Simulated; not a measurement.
Faces of quartz-type GeO2 (a metastable polymorph) in 1x1 cells, as slabs relaxed from ideal cuts; for each face the lowest of the symmetric, stoichiometric cuts and spin starts that were computed. The slabs keep the symmetry of their cuts; real faces may buckle, or reconstruct in larger cells. Bonds are counted by distance alone: the Ge–Ge ones are short contacts between Ge atoms bridged by oxygen, not chemical bonds. No spin-orbit coupling, no Hubbard U.

Level of theory: PBE (plane waves to 420 eV, PAW).

```json
[
 {"face": "(0001) (4 Ge–O bonds formed; 2 Ge–O bonds broke)", "cell area (Å²)": "22.44", "outermost plane spacing of the ideal cut (Å)": "0.53", "γ unrelaxed (J/m²)": "2.18", "γ relaxed (J/m²)": "[?]", "ionisation potential, top face (eV)": "–"},
 {"face": "(10-10) (2 Ge–Ge, 4 Ge–O bonds formed; 2 Ge–O bonds broke)", "cell area (Å²)": "29.36", "outermost plane spacing of the ideal cut (Å)": "0.44", "γ unrelaxed (J/m²)": "2.22", "γ relaxed (J/m²)": "1.03", "ionisation potential, top face (eV)": "[?]"},
 {"face": "(10-11) (2 Ge–Ge, 4 Ge–O bonds formed; 2 Ge–O bonds broke)", "cell area (Å²)": "36.95", "outermost plane spacing of the ideal cut (Å)": "0.45", "γ unrelaxed (J/m²)": "1.81", "γ relaxed (J/m²)": "[?]", "ionisation potential, top face (eV)": "[?]"}
]
```

### Question
Some entries are withheld; supply them.

### Answer

- (0001) (4 Ge–O bonds formed; 2 Ge–O bonds broke), γ relaxed (J/m²): 0.40
- (10-10) (2 Ge–Ge, 4 Ge–O bonds formed; 2 Ge–O bonds broke), ionisation potential, top face (eV): 8.23
- (10-11) (2 Ge–Ge, 4 Ge–O bonds formed; 2 Ge–O bonds broke), γ relaxed (J/m²): 0.64
- (10-11) (2 Ge–Ge, 4 Ge–O bonds formed; 2 Ge–O bonds broke), ionisation potential, top face (eV): 9.00
